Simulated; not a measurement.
Consider Ba vacancy in BaS (Fm-3m), charge state -2. The step: a nearby Ba atom hops onto the vacant site; the atom moves 4.31 Å along (0.00, -0.47, -0.47) of the unit cell; the moving atom starts with neighbours 2 S at 3.15, 2 S at 3.22, 2 S at 3.30 Å and ends with 2 S at 3.14, 2 S at 3.22, 2 S at 3.30 Å. A PBE band (plane-wave PAW, the Γ point alone, 64 host sites, 31 SCF runs with any check of the saddle's order, static, no finite-size correction) gives a forward barrier of 1.52 eV. The saddle point's order was not checked, and it lies on a symmetry element of the cell, where a band can be held. The charge state is imposed; whether it is stable for some Fermi level was not computed. Forms of the defect that were not tried may lie lower.

Single points at the band's start and saddle point can refine it. Rough cost of one point, in units of the band's mean SCF on the same machine:

```
Level                                             Cost of one point
------------------------------------------------  -----------------
PBE, a 2×2×2 k-point mesh shifted by half a step            about 8
r2SCAN at 500 eV, the Γ point alone                         about 3
```

**Question.** Which of these move the barrier by more than 0.1 eV, and how far does each move it?

**Answer.** PBE, a 2×2×2 k-point mesh shifted by half a step: +0.20 eV; r2SCAN at 500 eV, the Γ point alone: +0.13 eV. Each functional is compared with PBE at the same k-points.

The program is a first-principles code.
